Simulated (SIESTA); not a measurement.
# Worked example: self-consistent single point of SrP₂Ru₂ (I4/mmm, 5 atoms in the cell) in SIESTA

Method of the run: SIESTA with GGA PBEsol, numerical atomic orbitals TZP, PseudoDojo PBEsol standard norm-conserving potentials (rewritten from UPF to PSML).

The input file:

```
# files in the folder: Sr.psml P.psml Ru.psml (PseudoDojo PBEsol standard)
SystemName  Sr(PRu)2
SystemLabel siesta

NumberOfAtoms                5
NumberOfSpecies              3
%block ChemicalSpeciesLabel
  1 38 Sr
  2 15 P
  3 44 Ru
%endblock ChemicalSpeciesLabel
LatticeConstant              6.365903 Ang
%block LatticeVectors
    -0.316575669    0.316575669    0.894181077
     0.316575669   -0.316575669    0.894181077
     0.316575669    0.316575669   -0.894181077
%endblock LatticeVectors
AtomicCoordinatesFormat      Bohr
%block AtomicCoordinatesAndAtomicSpecies
     0.000000000    0.000000000    0.000000000  1
    -0.000000000    0.000000000   14.000231109  2
     0.000000000   -0.000000000    7.513431546  2
     3.808346162    0.000000000    5.378415664  3
     0.000000000    3.808346162    5.378415664  3
%endblock AtomicCoordinatesAndAtomicSpecies

XC.functional                GGA
XC.authors                   PBEsol
PAO.BasisSize                TZP
PAO.EnergyShift              0.005 Ry
MeshCutoff                   350 Ry
%block kgrid.MonkhorstPack
    7   0   0  0.0
    0   7   0  0.0
    0   0   7  0.0
%endblock kgrid.MonkhorstPack
OccupationFunction           MP
OccupationMPOrder            0
ElectronicTemperature        0.1 eV

MaxSCFIterations             150
SCF.Mixer.Method             Broyden
SCF.Mixer.Weight             0.25
SCF.Mixer.History            6
SCF.DM.Tolerance             1.0E-05
Diag.ParallelOverK           true
WriteForces                  true
Charge.Mulliken              end
```

Output, abridged:

```
reinit: Reading from file input.fdf

reinit: System Name: Sr(PRu)2
reinit: System Label: siesta

coor:   Atomic-coordinates input format  =     Cartesian coordinates
coor:                                            (in Bohr units)

siesta: Atomic coordinates (Bohr) and species
siesta:      0.00000   0.00000   0.00000  1        1
siesta:     -0.00000   0.00000  14.00023  2        2
siesta:      0.00000  -0.00000   7.51343  2        3
siesta:      3.80835   0.00000   5.37842  3        4
siesta:      0.00000   3.80835   5.37842  3        5

siesta: System type = bulk

initatomlists: Number of atoms, orbitals, and projectors:      5    94    90

siesta: ******************** Simulation parameters ****************************
redata: Spin configuration                          = none
redata: Time-Reversal Symmetry                      = T
redata: Number of Atomic Species                    =        3
redata: Mesh Cutoff                                 =   350.0000 Ry
redata: Net charge of the system                    =     0.0000 |e|
redata: Min. number of SCF Iter                     =        0
redata: Max. number of SCF Iter                     =      150
redata: SCF convergence failure will abort job
redata: SCF mix quantity                            = Hamiltonian
redata: Mix DM or H after convergence               =   F
redata: Recompute H after scf cycle                 =   F
redata: Mix DM in first SCF step                    =   T
redata: No kicks to SCF
redata: DM Mixing Weight for Kicks                  =     0.5000
redata: Require Harris convergence for SCF          =   F
redata: Harris energy tolerance for SCF             =     0.000100 eV
redata: Require DM convergence for SCF              =   T
redata: DM tolerance for SCF                        =     0.000010
redata: Require EDM convergence for SCF             =   F
redata: EDM tolerance for SCF                       =     0.001000 eV
   [... lines left out ...]
diag: Used triangular part                          = Lower
diag: Absolute tolerance                            =  0.100E-15
diag: Orthogonalization factor                      =  0.100E-05
diag: Memory factor                                 =  1.0000

superc: Internal auxiliary supercell:     7 x     7 x     9  =     441
superc: Number of atoms, orbitals, and projectors:   2205  41454  39690

                        Single-point calculation

superc: Internal auxiliary supercell:     7 x     7 x     9  =     441
superc: Number of atoms, orbitals, and projectors:   2205  41454  39690

outcell: Unit cell vectors (Ang):
       -2.015290    2.015290    5.692270
        2.015290   -2.015290    5.692270
        2.015290    2.015290   -5.692270

outcell: Cell vector modules (Ang)   :    6.365903    6.365903    6.365903
outcell: Cell angles (23,13,12) (deg):    143.0881    143.0881     53.1931
outcell: Cell volume (Ang**3)        :     92.4742
new_DM -- step:     1
Initializing Density Matrix...

Attempting to read DM from file... Failed...
DM filled with atomic data:

InitMesh: MESH = 64 x 64 x 54 = 221184
InitMesh: Mesh cutoff (required, used) =   350.000   383.399 Ry

stepf: Methfessel-Paxton step function
       Using Hermite-Gauss polynomials of order  0
        iscf     Eharris(eV)        E_KS(eV)     FreeEng(eV)     dDmax    Ef(eV) dHmax(eV)
   scf:    1    -6742.881025    -6795.549538    -6795.563012  2.693057 -3.680807 13.683925
   scf:    2    -6800.467825    -6805.624879    -6805.633299  0.930965 -4.776827  3.772808
   scf:    3    -6807.433100    -6806.945372    -6806.955129  0.256829 -4.592767  1.720362
   scf:    4    -6807.153786    -6807.089889    -6807.099429  0.248008 -4.554901  0.259638
   scf:    5    -6807.075825    -6807.088757    -6807.098683  0.023516 -4.567160  0.246442
   scf:    6    -6807.099441    -6807.095399    -6807.105159  0.036374 -4.554868  0.069418
   [... 7 lines left out ...]
   scf:   14    -6807.095942    -6807.095942    -6807.105673  0.000031 -4.548404  0.000124
   scf:   15    -6807.095942    -6807.095942    -6807.105673  0.000020 -4.548399  0.000105
   scf:   16    -6807.095942    -6807.095942    -6807.105673  0.000014 -4.548395  0.000084
   scf:   17    -6807.095942    -6807.095942    -6807.105673  0.000011 -4.548392  0.000066
   scf:   18    -6807.095942    -6807.095942    -6807.105673  0.000008 -4.548389  0.000051
SCF Convergence by DM+H criterion
max |DM_out - DM_in|         :     0.0000079076
max |H_out - H_in|      (eV) :     0.0000511466
SCF cycle converged after 18 iterations

Using DM_out to compute the final energy and forces

siesta: E_KS(eV) =            -6807.0959

siesta: E_KS - E_eggbox =     -6807.0959

siesta: Atomic forces (eV/Ang):
     1   -0.000000   -0.000000   -0.000000
     2   -0.000137   -0.000137   -0.331199
     3    0.000137    0.000137    0.331199
     4   -0.000694    0.000694    0.000000
     5    0.000694   -0.000694    0.000000
   Tot   -0.000000   -0.000000    0.000000
   Max    0.331199
   Res    0.120937    sqrt( Sum f_i^2 / 3N )
   Max    0.331199    constrained

Stress tensor Voigt[x,y,z,yz,xz,xy] (kbar):      -18.37      -18.37       -8.27        0.06        0.06        0.11
(Free)E + p*V (eV/cell)    -6806.2398
Target enthalpy (eV/cell)    -6807.1057

siesta: Program's energy decomposition (eV):
siesta: Ebs     =     -1350.049058
siesta: Eions   =     10802.504070
siesta: Ena     =      2408.671337
siesta: Ekin    =      2174.462482
siesta: Enl     =       607.243592
siesta: Eso     =         0.000000
siesta: Edftu   =         0.000000
siesta: DEna    =        69.527546
siesta: DUscf   =         1.829435
siesta: DUext   =         0.000000
siesta: Ex      =     -1171.502969
siesta: Ec      =       -94.823296
siesta: Exc     =     -1266.326265
siesta: Eharris =     -6807.095942
siesta: Etot    =     -6807.095942
siesta: FreeEng =     -6807.105673

siesta: Atomic forces (eV/Ang):
siesta:      1   -0.000000   -0.000000   -0.000000
siesta:      2   -0.000137   -0.000137   -0.331199
siesta:      3    0.000137    0.000137    0.331199
siesta:      4   -0.000694    0.000694    0.000000
siesta:      5    0.000694   -0.000694    0.000000
siesta: ----------------------------------------
siesta:    Tot   -0.000000   -0.000000    0.000000

siesta: Stress tensor (static) (eV/Ang**3):
siesta:    -0.011463    0.000066    0.000040
siesta:     0.000066   -0.011463    0.000040
siesta:     0.000040    0.000040   -0.005163

siesta: Cell volume =         92.474200 Ang**3

siesta: Pressure (static):
   [... lines left out ...]
siesta:          15.00155402         21.58352349  kBar
   [... lines left out ...]
   2  5.234   0.983   0.022   0.438   0.948   1.253   0.948   0.057  -0.110
              0.057   0.037   0.030   0.037   0.136   0.082   0.118   0.082

              0.117
   3  5.234   0.983   0.022   0.438   0.948   1.253   0.948   0.057  -0.110
              0.057   0.037   0.030   0.037   0.136   0.082   0.118   0.082

              0.117

Species: Ru
Atom  Qatom  Qorb
               4s      5s      5s      5s      4py     4pz     4px     5py
               5pz     5px     4dxy    4dyz    4dz2    4dxz    4dx2-y2 4dxy
               4dyz    4dz2    4dxz    4dx2-y2 4dxy    4dyz    4dz2    4dxz
               4dx2-y2
   4 16.366   1.935   0.469  -0.278   0.448   1.962   1.972   1.962   0.311
              0.335   0.311   1.096   1.221   1.279   1.221   0.987  -0.193

             -0.107  -0.146  -0.107  -0.097   0.318   0.330   0.304   0.330

              0.504
   5 16.366   1.935   0.469  -0.278   0.448   1.962   1.972   1.962   0.311
              0.335   0.311   1.096   1.221   1.279   1.221   0.987  -0.193

             -0.107  -0.146  -0.107  -0.097   0.318   0.330   0.304   0.330

              0.504

mulliken: Qtot =       52.000

Mulliken Atomic Populations:
Atom #   charge [q] valence [e]  Species
     1     1.201161    8.798839  Sr
     2    -0.234430    5.234430  P
     3    -0.234430    5.234430  P
     4    -0.366150   16.366150  Ru
     5    -0.366150   16.366150  Ru
 Total     0.000000
```

The run converged in 18 iterations.

The starting cell comes from a database of computed structures (which also holds hypothetical and non-ambient phases and stackings), without a prior relaxation at this level. Spin polarisation is off. Values carry the incompleteness of an atom-centred basis.

Cost on one core of a shared machine: roughly 2 min.
